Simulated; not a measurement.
## Several settings converged on LaS (Cm, 8 atoms in the cell)

```
CELL_PARAMETERS angstrom
      2.89773    -2.90054     0.00000
      2.89773     2.90054     0.00000
      0.00000     0.00000    18.10570
ATOMIC_POSITIONS crystal
  La 0.82443 0.17557 0.18134
  La 0.17557 0.82443 0.82142
  La 0.67557 0.32443 0.67858
  La 0.32443 0.67557 0.32142
  S  0.32452 0.67548 0.15889
  S  0.67548 0.32452 0.84111
  S  0.17548 0.82452 0.65889
  S  0.82452 0.17548 0.34111
```

This is an open, layered cell with wide gaps between its slabs, not the dense rock-salt form in which LaS is known.

Base method: PBEsol, default PAW files made with PBE (plane waves).

Base settings: basis.ecutwfc = 420 eV; kpoints.mp_grid.grid = 4 4 1; hamiltonian.xc = pbesol; hamiltonian.pseudopotentials = {kind: paw} (the program's default PAW files); scf.occupations.method = fermi_dirac; scf.occupations.width = 0.1 eV.

The count of work is k-points × plane waves × bands × iterations; it is no time. Core times come from one kind of shared machine, to one figure; runs under 30 s give none.

**The cutoff for other potential files**

Level: DFT, PBEsol, plane waves, harder PAW files (source: dft) made with PBE.

In this ladder: hamiltonian.pseudopotentials = {kind: paw, source: dft}.

The second cell is the first with its lattice scaled by 0.98.

The mesh stays at the base's, so the ladder's end is converged at best in this setting alone.

The first pressure column holds the program's estimate of the finite-basis (Pulay) stress, which hides part of the cutoff error; the other is without it.

Only quantities that move along the ladder and can be compared are tabulated.

| basis.ecutwfc | free energy less the last step's (meV/atom) | energy of the compressed cell less the first (meV/atom) | pressure (GPa) | pressure without the Pulay estimate (GPa) | largest difference of a force vector from the last step's (eV/Å) | count of work / last | core time / last (rough) |
|---|---|---|---|---|---|---|---|
| 270 eV | 213.74 | -12.96 | -2.44 | -6.71 | 0.047 | 0.098 | – |
| 330 eV | 42.52 | -13.31 | -2.43 | -3.54 | 0.026 | 0.13 | – |
| 420 eV | 2.84 | -12.30 | -2.36 | -2.48 | 0.002 | 0.19 | – |
| 510 eV | 0.25 | -12.23 | -2.36 | -2.36 | 0.000 | 0.25 | – |
| 600 eV | 0.13 | -12.22 | -2.36 | -2.36 | 0.000 | 0.32 | 0.5 |
| 720 eV | 0.06 | -12.22 | -2.36 | -2.36 | 0.000 | 0.42 | 0.7 |
| 900 eV | 0.03 | -12.22 | -2.36 | -2.36 | 0.000 | 0.65 | – |
| 1200 eV | 0.00 | -12.23 | -2.36 | -2.36 | 0.000 | 1.0 | 1 |

Coarsest basis.ecutwfc that holds the energy of the compressed cell less the first within 0.5 meV/atom of the last step, with all finer ones: 420 eV, at 0.19 of the last step's count of work; the step before is off by 1.1 meV/atom.

Coarsest basis.ecutwfc that holds the pressure without the Pulay estimate within 0.2 GPa of the last step, with all finer ones: 420 eV, at 0.19 of the last step's count of work; the step before is off by 1.2 GPa.

Coarsest basis.ecutwfc that holds the forces within 0.005 eV/Å of the last step, with all finer ones: 420 eV, at 0.19 of the last step's count of work; the step before is off by 0.026 eV/Å.

The energy difference between the two cells stays within 1 meV/atom of the last step's from 420 eV on, the total only from 510 eV on: much of the error is common to both cells and cancels.

At the lowest cutoff the pressure without the Pulay estimate lies 4.3 GPa under the last step's, the usual sign of Pulay stress in an incomplete plane-wave basis.

**The relaxed cell against the cutoff**

On LaS (Cmce, 8 atoms in the cell): atoms on their sites. The layered start collapses at every cutoff: the relaxed volumes are those of a far denser structure, not of the layered cell above.

In this ladder: relax = cell and atoms.

The mesh stays at the base's, so the ladder's end is converged at best in this setting alone.

Only quantities that move along the ladder and can be compared are tabulated.

| basis.ecutwfc | relaxed volume (Å³/atom) | relaxation steps | core time / last (rough) |
|---|---|---|---|
| 210 eV | 24.798 | 72 | 0.6 |
| 250 eV | 24.609 | 48 | 0.5 |
| 295 eV | 24.577 | 33 | 0.5 |
| 355 eV | 24.590 | 17 | 0.3 |
| 420 eV | 24.587 | 15 | 0.2 |
| 505 eV | 24.586 | 16 | 0.5 |
| 630 eV | 24.587 | 15 | 0.5 |
| 840 eV | 24.587 | 15 | 1 |

Coarsest basis.ecutwfc that holds the relaxed volume within 0.123 Å³/atom of the last step, with all finer ones: 250 eV; the step before is off by 0.21 Å³/atom.

At the lowest cutoff the cell relaxes to a volume 0.9 % larger than at the highest. The program relaxes on a stress corrected for the finite basis.

On the base run: the starting cell comes from a database of computed structures (which also holds hypothetical and non-ambient phases and stackings), without a prior relaxation at this level. Its lattice was rescaled by up to half a per cent. One atom was moved a little off its site on purpose. Without a gap this mesh is coarse (it stands for a supercell whose shortest vector is 16 Å).

Keys are those of the program.
